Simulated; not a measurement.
Corundum In2O3 (high-pressure phase)

These are PBEsol (PAW) values and carry that method's errors.

Settings: plane-wave cutoff 500 eV, 8×8×8 k mesh, gaussian smearing 0.02 eV, scalar-relativistic PAW data made under PBE.

Cell: relaxed at this level.

| Property | Value |
|---|---|
| equilibrium volume per atom | 12.75 Å³/atom |
| equilibrium lattice constant a | 5.512 Å |
| c axis length | 14.540 Å |
| band gap | 1.12 eV (on the SCF k mesh) |

Spin–orbit coupling is not included.

Computed values are for the static lattice.

It cost roughly 2.8 core-minutes of CPU time.
